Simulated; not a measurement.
What x(Bi) = 0.75, 8 atoms, P2_1 does to P

Consider P in the black-P type structure (space group Cmce, No. 64; a = 3.302 Å, b = 10.691 Å, c = 4.467 Å; layered, stacked along the Cartesian y axis).

The other end (x = 1) is Bi (space group Cmce, No. 64; a model cell, its experimental status unchecked; layered, stacked along the Cartesian y axis): 35.31 Å³/atom, gap zero; this end may not be an ambient phase.

The change: Bi replaces 75.0 % of the P, ordered in a cell of 8 atoms (starting symmetry P2_1) and fully relaxed.

The values are results of r2SCAN+rVV10, scalar-relativistic without spin-orbit coupling, not measurements. k-mesh 8×10×6 (Γ-centred); smearing 0.05 eV (Fermi–Dirac), for the changed cell.

The volume per atom grows by 11.44 Å³ to 31.15 Å³ and the shortest interatomic distance increases by 0.471 Å, from 2.213 Å to 2.684 Å. The band gap is still zero and the mixing energy is +0.07 eV/atom (to 0.01 eV only: unlike meshes or grids) (against an end that may be hypothetical). The deviation of the volume from the linear (Vegard-type) interpolation comes out as -0.8 %.

Each cell is one ordered arrangement of few atoms, which overstates ordering effects compared with a random alloy. With Bi present, leaving out spin-orbit coupling can change the band edges. No phonon test of stability was made. All final runs are without spin polarisation. Bi changed shape or symmetry markedly on relaxing and may have left the parent's structure type. Under x(Bi) = 0.75, 8 atoms, P2_1 the cell changed shape so far that it is another structure. Gaps under 0.05 eV, about the width of the smearing, are given as zero. This is not the structure that Bi has at room temperature and ambient pressure. A zero or small gap of Bi3P and P can be the functional's error rather than a property of the material.
